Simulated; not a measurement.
We look at the energy of one form of W2CN over another. The value is E(A) − E(B), in meV per atom.

A: W2CN (Pmm2), 4 atoms in the cell; this is a hypothetical ordered cell, hexagonal WC with N on half of the C sites, mixed within each layer; spin state with PBE: run without spin, k-point mesh 12×12×8 on the run's own vectors.
```xyz
4
Lattice="2.8453 0.0000 0.0000 0.0000 2.9087 0.0000 0.0000 0.0000 5.0306" Properties=species:S:1:pos:R:3 pbc="T T T"
W      0.0000     0.0000     0.0118
N      1.4227     0.0000     3.3461
W      0.0000     1.4544     2.5027
C      1.4227     1.4544     0.8469
```

B: W2CN (P-6m2), 4 atoms in the cell; this is a hypothetical ordered cell, hexagonal WC with N on half of the C sites, in layers that alternate with those of C; spin state with PBE: run without spin, k-point mesh 18×18×6 on the run's own vectors.
```xyz
4
Lattice="2.9058 0.0000 0.0000 -1.4529 2.5165 0.0000 0.0000 0.0000 5.6952" Properties=species:S:1:pos:R:3 pbc="T T T"
W      0.0000     0.0000     4.2543
N      1.4529     0.8388     0.0000
W      0.0000     0.0000     1.4409
C      1.4529     0.8388     2.8476
```

Plane-wave PAW calculations with the program, its default PAW set, cutoff 420 eV, 500 eV for r2SCAN. The structures are at rest with PBE; other levels are single points on them. Neutral cells; Fermi-Dirac smearing of at most 0.05 eV in the solids, energies taken to zero width. The lattices are those relaxed with PBE, so at other levels the solids can be strained, which adds to the spread. A dispersion term (D3(BJ), or D4 for r2SCAN) was computed beside these levels and is taken off wherever the name lacks it. Nuclei at rest; no vibrational terms. Spin-orbit coupling is left out. No Hubbard U is applied.

Problem. Predict the value from PBE.

Solution. 7 meV/atom for A less B, so W2CN (P-6m2) (B) lies lower.

Problem. What do the other levels give, and how wide is the spread?

Solution. 
| Method | value (meV/atom) | less PBE |
|---|---|---|
| r2SCAN | 7 | 0 |

The levels span only 0 meV/atom, too little to tell them apart.
